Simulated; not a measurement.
Base system: NaF in the rock salt structure (space group Fm-3m, No. 225).

```
NaF
1.0
    0.00000     2.35078     2.35078
    2.35078     0.00000     2.35078
    2.35078     2.35078     0.00000
F Na
1 1
Direct
  0.00000   0.00000   0.00000
  0.50000   0.50000   0.50000
```

Cartesian axes are those of the cell as printed.

Method: PBE, no spin-orbit coupling.

Base values:

- Shortest interatomic distance: 235.1 pm
- Gap character: direct at Γ
- Pressure: -0.1 kbar
- Band gap: 6.09 eV

Perturbation: strain tensor (xx, yy, zz, yz, xz, xy) = (−2.35, −0.08, +0.99, +0.50, −0.44, +0.87) %; the atoms relax in the strained cell.

Question: Estimate the effect on the shortest interatomic distance, gap character, pressure and band gap.

Answer: The shortest interatomic distance drops by 5.5 pm (235.1 pm → 229.6 pm); the gap character remains direct at Γ; the pressure (mean of the normal stresses, compression positive) increases by 7.8 kbar, from -0.1 kbar to 7.7 kbar; the band gap goes up by 0.04 eV to 6.13 eV.

Stability against distortions was not tested. Labels are those of the standard path for the cell's own space group.
